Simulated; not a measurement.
## What strain tensor (xx, yy, zz, yz, xz, xy) = (+0.94, −2.38, −0.73, +0.13, −0.30, −0.31) % does to CuI

Take CuI in the zinc blende structure (space group F-43m, No. 216; a = 5.939 Å) as the base. Axes: x, y, z lie along the cube axes.

Now apply this change: strain tensor (xx, yy, zz, yz, xz, xy) = (+0.94, −2.38, −0.73, +0.13, −0.30, −0.31) %; the atoms relax in the strained cell.

Calculations: PBEsol (plane waves to 420 eV, PAW, no SOC), earlier PAW set. Γ-centred 10×10×10 mesh, Fermi–Dirac width 0.05 eV.

The volume per atom drops by 0.572 Å³, from 26.19 Å³ to 25.61 Å³ and the space group becomes P1 (No. 1) (base: F-43m (No. 216)). The shortest interatomic distance shrinks by 0.019 Å, from 2.572 Å to 2.553 Å and the energy grows by 3.0 meV/atom. The band gap increases by 0.03 eV (1.17 eV → 1.20 eV) and the gap character stays direct at Γ. The valence-band top at Γ (three highest levels, from the VBM) changes from 0.00, 0.00, 0.00 eV to 0.00, -0.03, -0.07 eV and the valley order (the lowest conduction-band minima on the path, energy above the VBM, named in the base's zone) goes from Γ 1.17 eV; L along ⟨111⟩ 2.11 eV; X along ⟨100⟩ 2.47 eV to Γ 1.20 eV; L along [111] 2.06 eV; L along [1-11] 2.08 eV; L along [11-1] 2.09 eV. The stress (xx, yy, zz, yz, xz, xy; compression positive) amounts to (0.81, 1.44, 1.15, -0.06, 0.14, 0.15) GPa.

Spin-orbit coupling, missing from the scalar runs, can matter with I. No phonon test of stability was made. The final runs are not spin-polarised. k-point labels follow each cell's own Brillouin zone.

The program is a first-principles code.
